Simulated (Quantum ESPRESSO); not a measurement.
**A series of runs on LiNbO3 (R3c, 10 atoms in the cell)**

```
LiNbO3
1.0
    2.57400     1.48610     4.62100
   -2.57400     1.48610     4.62100
    0.00000    -2.97220     4.62100
Li Nb O
2 2 6
Direct
  0.28060   0.28060   0.28060
  0.78060   0.78060   0.78060
  0.99900   0.99900   0.99900
  0.49900   0.49900   0.49900
  0.11001   0.35800   0.71949
  0.71949   0.11001   0.35800
  0.35800   0.71949   0.11001
  0.21949   0.85800   0.61001
  0.85800   0.61001   0.21949
  0.61001   0.21949   0.85800
```

Base run A: PBEsol, GBRV 1.5 ultrasoft (PBESOL) pseudopotentials in Quantum ESPRESSO, self-consistent single point.

Its settings: ecutwfc = 40 Ry; ecutrho = 320 Ry; occupations = smearing; smearing = marzari-vanderbilt; degauss = 0.019992 Ry; potentials = {Li: li_pbesol_v1.4.uspp.F.UPF, Nb: nb_pbesol_v1.uspp.F.UPF, O: o_pbesol_v1.2.uspp.F.UPF}; K_POINTS = automatic 6 6 6 0 0 0; conv_thr = 1e-09 Ry.

The starting cell comes from a database of published, mostly measured structures (it also holds non-ambient and calculated ones), without a prior relaxation at this level.

ΔF is the free energy per atom less that of run A. 

```json
[
 {"run": "A", "K_POINTS": "automatic 6 6 6 0 0 0", "ΔF (meV/atom)": "0.00", "pressure (GPa)": "-0.32", "largest force (eV/Å)": "0.159", "gap on the mesh (eV)": "3.584", "k-points": "32"},
 {"run": "B", "K_POINTS": "automatic 3 3 3 0 0 0", "ΔF (meV/atom)": "0.21", "pressure (GPa)": "-0.32", "largest force (eV/Å)": "0.149", "gap on the mesh (eV)": "3.594", "k-points": "6"},
 {"run": "C", "K_POINTS": "automatic 3 3 3 1 1 1", "ΔF (meV/atom)": "-0.39", "pressure (GPa)": "-0.33", "largest force (eV/Å)": "0.179", "gap on the mesh (eV)": "3.722", "k-points": "6"},
 {"run": "D", "K_POINTS": "automatic 4 4 4 0 0 0", "ΔF (meV/atom)": "0.02", "pressure (GPa)": "-0.32", "largest force (eV/Å)": "0.158", "gap on the mesh (eV)": "3.594", "k-points": "13"},
 {"run": "E", "K_POINTS": "automatic 4 4 4 1 1 1", "ΔF (meV/atom)": "-0.02", "pressure (GPa)": "-0.32", "largest force (eV/Å)": "0.161", "gap on the mesh (eV)": "3.623", "k-points": "10"},
 {"run": "F", "K_POINTS": "automatic 5 5 5 0 0 0", "ΔF (meV/atom)": "0.00", "pressure (GPa)": "-0.32", "largest force (eV/Å)": "0.159", "gap on the mesh (eV)": "3.568", "k-points": "19"},
 {"run": "G", "K_POINTS": "automatic 5 5 5 1 1 1", "ΔF (meV/atom)": "0.00", "pressure (GPa)": "-0.32", "largest force (eV/Å)": "0.160", "gap on the mesh (eV)": "3.585", "k-points": "19"},
 {"run": "H", "K_POINTS": "automatic 6 6 6 1 1 1", "ΔF (meV/atom)": "0.00", "pressure (GPa)": "-0.32", "largest force (eV/Å)": "0.159", "gap on the mesh (eV)": "3.573", "k-points": "28"},
 {"run": "I", "K_POINTS": "automatic 6 6 6 0 0 1", "ΔF (meV/atom)": "0.00", "pressure (GPa)": "-0.32", "largest force (eV/Å)": "0.159", "gap on the mesh (eV)": "3.590", "k-points": "63"}
]
```

Run B against A: The free energy hardly moves (within 1 meV/atom), the pressure stays at -0.32 GPa, the largest force goes from 0.159 to 0.149 eV/Å and the gap on the mesh goes from 3.584 to 3.594 eV.

Run F against A: The free energy is nearly the same (within 1 meV/atom), the pressure stays at -0.32 GPa, the largest force stays at 0.159 eV/Å and the gap on the mesh goes from 3.584 to 3.568 eV.
